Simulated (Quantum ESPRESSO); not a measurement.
Worked example: self-consistent single point of LaH3 (I4/mmm, 4 atoms in the cell) in Quantum ESPRESSO.

Computed with PBEsol, PseudoDojo standard norm-conserving (PBESOL) pseudopotentials (plane waves; Quantum ESPRESSO).

The change in words: lattice scaled by 0.98. Reference geometry:
```
LaH3
1.0
    1.89546    -1.89546     3.08581
    1.89546     1.89546     3.08581
   -1.89546    -1.89546     3.08581
La H
1 3
Direct
  0.00000   0.00000   0.00000
  0.50000   0.25000   0.75000
  0.50000   0.75000   0.25000
  0.00000   0.50000   0.50000
```

Reference input (self-consistent single point, DFT, PBEsol, plane waves, PseudoDojo standard norm-conserving (PBESOL) pseudopotentials): ecutwfc = 110 Ry; occupations = smearing; smearing = fd; degauss = 0.0036749 Ry; potentials = {La: La.upf, H: H.upf}; K_POINTS = automatic 6 6 6 0 0 0; conv_thr = 1e-10 Ry; mixing_beta = 0.7. This run's input differs from it in these lines:

```diff
@@ -10,4 +10,4 @@
   ibrav = 7,
-  A = 3.7909300000,
-  C = 6.1716140000,
+  A = 3.7151120000,
+  C = 6.0481820000,
   nat = 4,
```

Log, with long lists cut:

```
     Self-consistent Calculation

     iteration #  1     ecut=   110.00 Ry     beta= 0.70

     total energy              =     -73.78847444 Ry
     estimated scf accuracy    <       0.16574755 Ry

     iteration #  2     ecut=   110.00 Ry     beta= 0.70

     total energy              =     -73.83888544 Ry
     estimated scf accuracy    <       0.02078183 Ry

     iteration #  3     ecut=   110.00 Ry     beta= 0.70
     c_bands:  2 eigenvalues not converged
     c_bands:  3 eigenvalues not converged

     total energy              =     -73.85409374 Ry
     estimated scf accuracy    <       0.00032649 Ry

   [... 4 blocks of this kind left out ...]

     iteration #  8     ecut=   110.00 Ry     beta= 0.70
     c_bands:  2 eigenvalues not converged

     total energy              =     -73.85527071 Ry
     estimated scf accuracy    <          1.7E-10 Ry

     iteration #  9     ecut=   110.00 Ry     beta= 0.70
     c_bands:  1 eigenvalues not converged
     c_bands:  1 eigenvalues not converged
     End of self-consistent calculation

     the Fermi energy is    10.5193 ev

!    total energy              =     -73.85527071 Ry
     estimated scf accuracy    <          4.2E-12 Ry
     smearing contrib. (-TS)   =      -0.00003453 Ry
     internal energy E=F+TS    =     -73.85523618 Ry

     convergence has been achieved in   9 iterations

     Forces acting on atoms (cartesian axes, Ry/au):

     atom    1 type  1   force =    -0.00000000    0.00000000    0.00000000
   [... zero for the other atoms too ...]

     Total force =     0.000000     Total SCF correction =     0.000000

          total   stress  (Ry/bohr**3)                   (kbar)     P=       -3.36
   0.00000218   0.00000000   0.00000000            0.32        0.00        0.00
   0.00000000   0.00000218  -0.00000000            0.00        0.32       -0.00
   0.00000000  -0.00000000  -0.00007283            0.00       -0.00      -10.71

   JOB DONE.
```

The run converged in 9 iterations. Against the reference run the free energy falls by 10.9 meV/atom and the pressure goes from -4.80 to -0.34 GPa.

The starting cell comes from a database of computed structures (which also holds hypothetical and non-ambient phases and stackings), without a prior relaxation at this level. Its lattice was rescaled by a random factor within 2.5 % of one. For this run, on top of that: lattice scaled by 0.98.

Cost on one core of a shared machine: roughly 30 s.
